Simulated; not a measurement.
A periodic model of liquid or glassy (it is in mid-quench) selenium (Se64): The frame is taken from the quench, at a set temperature of 580 K (mean kinetic temperature of the ramp that ends there 573 K), run with the CHGNet potential and a short-range wall. The volume is set by the preparation, not predicted. It is a model cell: composition and starting density were chosen by hand, and all elements were melted together. Levels lie close to the Fermi energy in this frame, and no moments were tried. The stretch lasted under a few ps.

```xyz
64
Lattice="12.3783 0.0000 0.0000 0.0000 12.3783 0.0000 0.0000 0.0000 12.3783" Properties=species:S:1:pos:R:3 pbc="T T T"
Se     4.7016    11.3370     0.3865
Se    11.6871     2.5491     2.2257
Se     5.1877     2.9201    11.1562
Se     8.2534     1.9759     1.3801
Se     6.9478     8.8482     6.0373
Se     6.4411     2.6388     8.9851
Se    11.8835     0.7021     3.9184
Se     9.5971    10.4777     7.3962
Se     4.4449     8.8869     0.1457
Se     8.7364     3.6242     4.7060
Se     1.6806     2.3063    10.1550
Se    10.3309     9.0090     4.3539
Se     5.2800     5.4191     9.2073
Se     8.5491    10.8595    10.0115
Se     4.5566     9.2566     4.5560
Se     1.0805     3.4962     7.4949
Se     0.0970    10.9216     8.2418
Se     9.5525     6.4565     8.5533
Se    10.1852     0.4826    10.6465
Se     7.8707     0.6437    11.6994
Se     7.6083     0.0708     6.4490
Se     1.8916     1.1195     4.7880
Se    10.1493    12.0837     0.4854
Se     5.6336     5.5388     5.1458
Se     5.3228     3.5772     6.5319
Se    10.4257     0.3473     7.1941
Se     1.3908     7.5505     8.1021
Se     6.0758     2.1677     2.1831
Se     3.1742    11.3308     9.6226
Se     9.2656     1.2268     4.9100
Se     8.0236    10.4130    12.3166
Se     0.1531     1.7915     0.2208
Se     9.5087     6.3740    12.3579
Se     5.9799     5.1724     0.4371
Se     0.3679     4.5008     9.5907
Se    11.9046     9.1324     9.9337
Se     6.0055    12.1372     3.0102
Se     7.5012     5.3224     2.5299
Se     3.3101     4.7689     2.7316
Se    10.9279     5.1441     7.0072
Se     3.1962     8.7536     9.0934
Se     1.2438     5.2362     4.1318
Se     8.8241     3.9672     7.2283
Se     5.7415     0.4478     9.3477
Se     6.9469     7.5651     1.2753
Se     2.4740    11.8178     0.4367
Se     5.7560     1.1293     4.6497
Se    12.0864    10.2369     3.2371
Se     2.3731     6.1194     0.9645
Se    10.0842     4.8790    10.2645
Se     0.8432    11.4587    10.3400
Se     7.4146     6.7137    11.4159
Se     1.7765     1.6890     2.5166
Se     1.3920     7.4074     5.0599
Se     6.8964     9.0709     8.3389
Se     7.8244     6.6347     5.5250
Se    10.0424     9.2527     1.9907
Se     2.6911    10.5354     5.6723
Se     4.9072     7.3185     7.9572
Se     2.0175     9.2925     0.6197
Se    11.9683     6.4958     2.4130
Se     0.0577     5.5636     0.3966
Se     2.4016     9.2821     3.6990
Se     3.2537     2.7566     8.1021
```

Calculation: PBE, scalar-relativistic without spin-orbit coupling, PAW (unnamed code default set, large-core Se) (plane waves to 420 eV). Sampling: one k-point at (1/4, 1/4, 1/4); Fermi-Dirac width 0.05 eV; no spin polarisation. One k-point is coarse where levels lie close to the Fermi energy, as here: forces can move by some tenths of an eV/Å on a denser mesh.

Problem. What static pressure (without the ions' kinetic part) does the frame have on this sampling and cutoff?

Solution. 2.28 GPa

Problem. Which atoms bear the largest forces, and how large is the r.m.s. force component?

Solution. Se47 (4.27 eV/Å along [-0.07, 0.31, 0.95]), Se37 (3.14 eV/Å along [0.05, -0.61, -0.79]), Se63 (2.42 eV/Å along [-0.57, 0.35, -0.74]), Se20 (2.16 eV/Å along [-0.82, 0.53, 0.19]), Se17 (1.71 eV/Å along [-0.66, -0.51, -0.55]), Se34 (1.68 eV/Å along [-0.46, -0.88, 0.14]), Se19 (1.56 eV/Å along [0.96, 0.10, -0.26]), Se43 (1.54 eV/Å along [0.05, -0.45, -0.89]). The r.m.s. component is 0.72 eV/Å.
